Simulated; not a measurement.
The parent structure is ZrS2 in the CdI2 type structure (space group P-3m1, No. 164; layered, stacked along the Cartesian z axis).

```xyz
3
Lattice="3.5781 0.0000 0.0000 -1.7890 3.0987 0.0000 0.0000 0.0000 5.5401" Properties=species:S:1:pos:R:3 pbc="T T T"
Zr     0.0000     0.0000     0.0000
S      0.0000     2.0658     1.4667
S      1.7890     1.0329     4.0735
```

Cartesian axes are those of the cell as printed.

The values are results of an electronic-structure code, PBEsol-D3(BJ), PAW, cutoff 420 eV, without spin-orbit coupling, not measurements.

Before the change:

The hole mass is 0.17 mₑ along c, 2.1 mₑ across (at Γ).

Perturbation: uniaxial strain ε_xx = +2.00 %, all other strain components held at zero; the atoms relax in the strained cell.

Q: Predict the new hole mass.

A: The hole mass becomes 2.2 mₑ along x, 2.5 mₑ along y, 0.19 mₑ along z (at Γ) (base: 0.17 mₑ along c, 2.1 mₑ across (at Γ)).

Q: Predict the new energy relative to the base.

A: The energy rises by 3.6 meV/atom.

Q: What happens to the largest internal atomic displacement?

A: The largest internal atomic displacement amounts to 0.019 Å.

The levels and masses belong to the bands next to the band gap. Masses are band curvatures over ±0.01 Å⁻¹ around the edge. Stability against distortions was not tested.
